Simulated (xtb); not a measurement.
xtb 6.7.1, GFN2-xTB: V(NtBu)(Cl)2(OiPr) (CC(C)[O][V]([Cl])([Cl])=[N]C(C)(C)C), 28 atoms. The geometry is a generated start, not checked to be a minimum at this level.

```json
{
  "method": "GFN2-xTB",
  "--acc": "1 (default)",
  "--etemp (K)": "300 (default)",
  "detailed input (--input)": "none: ANC optimiser, Lindh (1995) Hessian, microcycle=20, maxdispl=1.0, hlow=0.01 (default)",
  "basis_functions": "82",
  "valence_electrons": "74"
}
```

```xyz
28

V     -0.8747     0.1031     1.5672
N      0.3508     0.7302     0.7694
C      1.4314     1.3567     0.1360
C      0.8976     2.5861    -0.6230
C      2.4232     1.7991     1.2289
C      2.1172     0.3801    -0.8355
H      1.7156     3.1163    -1.1027
H      0.1794     2.2695    -1.3773
H      0.3951     3.2510     0.0775
H      3.2674     2.3213     0.7864
H      1.9155     2.4585     1.9312
H      2.7802     0.9243     1.7697
H      3.0049     0.8396    -1.2621
H      2.4024    -0.5227    -0.2979
H      1.4346     0.1121    -1.6381
Cl     0.0211    -1.0083     3.0622
Cl    -1.7827     1.7207     2.4670
O     -1.8770    -0.7950     0.6661
C     -2.2876    -1.5615    -0.3902
C     -2.4710    -3.0119     0.0795
C     -1.2526    -1.4747    -1.5181
H     -3.2578    -1.1699    -0.7520
H     -1.5260    -3.3780     0.4816
H     -2.7788    -3.6407    -0.7501
H     -3.2265    -3.0606     0.8589
H     -1.1549    -0.4385    -1.8368
H     -0.2924    -1.8202    -1.1358
H     -1.5542    -2.0868    -2.3620
```

Charge 0 and multiplicity 1 are set for this test and not shown to be the ground state.

The structure is relaxed from this start with --opt LEVEL for the levels crude, sloppy, loose, lax, normal, tight, vtight, extreme, once each. Up to the end of the extreme run atoms move by at most 2.3 Å along an axis.

Task: Which level is enough to come within 5 meV of the tightest end point?

Result: normal: 86 cycles against 122, ending 0.52 meV above.

```csv
level,cycles,energy above the extreme run (meV),gradient norm (eV/Å)
crude,1,45,0.17
sloppy,1,45,0.17
loose,1,45,0.17
lax,2,45,0.077
normal,86,0.52,0.031
tight,91,0.30,0.018
vtight,122,under 0.01,0.0016
extreme,122,—,0.0016
```
